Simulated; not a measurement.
Results of r²SCAN (plane waves, PAW) for BaZrS₃ (Pnma, No. 62; structure not from a measured cell).

Run with plane-wave cutoff 560 eV, 6×4×6 k mesh (along the axes of the cell as run), Fermi–Dirac smearing 0.01 eV, scalar-relativistic PAW data made under PBE.

Cell (relaxed with PBEsol):

```xyz
20
Lattice="7.0730 0.0000 0.0000 0.0000 9.9111 0.0000 0.0000 0.0000 6.9218" Properties=species:S:1:pos:R:3 pbc="T T T"
Ba     0.3840     2.4778     0.0850
Ba     6.6890     7.4333     6.8368
Ba     3.1525     7.4333     3.5459
Ba     3.9204     2.4778     3.3759
Zr     0.0000     0.0000     3.4609
Zr     3.5365     0.0000     0.0000
Zr     3.5365     4.9556     0.0000
Zr     0.0000     4.9556     3.4609
S      7.0329     2.4778     3.9127
S      0.0400     7.4333     3.0092
S      3.5765     7.4333     0.4517
S      3.4965     2.4778     6.4701
S      1.4708     9.5713     5.4861
S      5.6022     0.3398     1.4357
S      2.0657     0.3398     2.0252
S      5.0073     9.5713     4.8966
S      5.0073     5.2954     4.8966
S      2.0657     4.6157     2.0252
S      5.6022     4.6157     1.4357
S      1.4708     5.2954     5.4861
```

Problem. Predict the band gap.

Solution. 
band gap: 1.33 eV

Note: cell and atoms aren't relaxed at this level (largest force component 0.09 eV/Å, pressure 3.0 GPa).

Spin–orbit coupling is not included.
